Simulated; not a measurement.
Short convergence ladders for NbH (Cmme, 4 atoms in the cell)

```
NbH
1.0
    1.83983    -2.38602     0.00000
    1.83983     2.38602     0.00000
    0.00000     0.00000     4.78982
Nb H
2 2
Cartesian
  1.83983  -1.19301   1.28769
  1.83983   1.19301   3.50212
  0.91991   0.00000   0.00000
  2.75974   0.00000   0.00000
```

Base method: LDA (PW92), default PAW files made with PBE (plane waves).

Base settings: basis.ecutwfc = 420 eV; kpoints.mp_grid.grid = 11 11 7; hamiltonian.xc = lda; hamiltonian.pseudopotentials = {kind: paw} (the program's default PAW files); scf.occupations.method = fermi_dirac; scf.occupations.width = 0.1 eV.

**Zone-centre phonons against the cutoff**

In this ladder: phonons.method = dfpt.

The mesh stays at the base's, so the ladder's end is converged at best in this setting alone.

Frequencies are those of the unrelaxed cell, without the LO-TO term of polar crystals.

Only quantities that move along the ladder and can be compared are tabulated.

| basis.ecutwfc | highest zone-centre frequency (cm⁻¹) | lowest optical frequency (cm⁻¹) |
|---|---|---|
| 210 eV | 1352.5 | 169.0 |
| 250 eV | 1339.5 | 145.9 |
| 295 eV | 1359.8 | 145.5 |
| 355 eV | 1369.3 | 146.5 |
| 420 eV | 1365.8 | 146.6 |
| 505 eV | 1364.1 | 146.6 |
| 630 eV | 1364.5 | 146.6 |

Coarsest basis.ecutwfc that holds the highest zone-centre frequency within 1 cm⁻¹ of the last step, with all finer ones: 505 eV; the step before is off by 1.3 cm⁻¹.

Coarsest basis.ecutwfc that holds the lowest optical frequency within 10 cm⁻¹ of the last step, with all finer ones: 250 eV; the step before is off by 22 cm⁻¹.

**Zone-centre phonons against the mesh**

In this ladder: phonons.method = dfpt.

Frequencies are those of the unrelaxed cell, without the LO-TO term of polar crystals.

Only quantities that move along the ladder and can be compared are tabulated.

| kpoints.mp_grid.grid | highest zone-centre frequency (cm⁻¹) | lowest optical frequency (cm⁻¹) |
|---|---|---|
| 3 3 2 | 1349.7 | 114.0 |
| 4 4 3 | 1384.6 | 137.2 |
| 5 5 3 | 1367.4 | 139.7 |
| 6 6 4 | 1365.0 | 153.1 |
| 7 7 5 | 1365.9 | 147.4 |
| 9 9 6 | 1361.7 | 146.8 |
| 11 11 7 | 1365.8 | 146.6 |
| 13 13 8 | 1366.3 | 148.5 |
| 17 17 10 | 1365.2 | 147.8 |
| 21 21 13 | 1365.2 | 147.8 |

Coarsest kpoints.mp_grid.grid that holds the highest zone-centre frequency within 2 cm⁻¹ of the last step, with all finer ones: 11 11 7; the step before is off by 3.5 cm⁻¹.

Coarsest kpoints.mp_grid.grid that holds the lowest optical frequency within 2 cm⁻¹ of the last step, with all finer ones: 7 7 5; the step before is off by 5.3 cm⁻¹.

**The force threshold of a relaxation**

On NbH (Cmm2, 4 atoms in the cell): one atom moved by 0.15 angstrom.

In this ladder: relax = atoms.

The mesh stays at the base's, so the ladder's end is converged at best in this setting alone.

Only quantities that move along the ladder and can be compared are tabulated.

```csv
relax.f_tol,free energy less the last step's (meV/atom),largest force left (eV/Å),relaxation steps
0.2 eV/Å,0.15,0.1129,4
0.1 eV/Å,0.00,0.0026,4
0.05 eV/Å,0.00,0.0037,4
0.03 eV/Å,0.00,0.0048,4
0.02 eV/Å,0.00,0.0059,5
0.01 eV/Å,0.00,0.0074,5
0.005 eV/Å,0.00,0.0003,5
0.002 eV/Å,0.00,0.0000,5
0.001 eV/Å,0.00,0.0003,6
```

Coarsest relax.f_tol that holds the largest force left within 0.005 eV/Å of the last step, with all finer ones: 0.005 eV/Å; the step before is off by 0.0072 eV/Å.

Coarsest relax.f_tol that holds the free energy within 0.1 meV/atom of the last step, with all finer ones: 0.1 eV/Å; the step before is off by 0.15 meV/atom.

On the base run: the starting cell comes from a database of computed structures (which also holds hypothetical and non-ambient phases and stackings), without a prior relaxation at this level. Its lattice was rescaled by up to half a per cent. Spin polarisation is off. In the base run, with a pressure of about -8 GPa the cell is away from its equilibrium volume at this level.

Keys are those of the program.
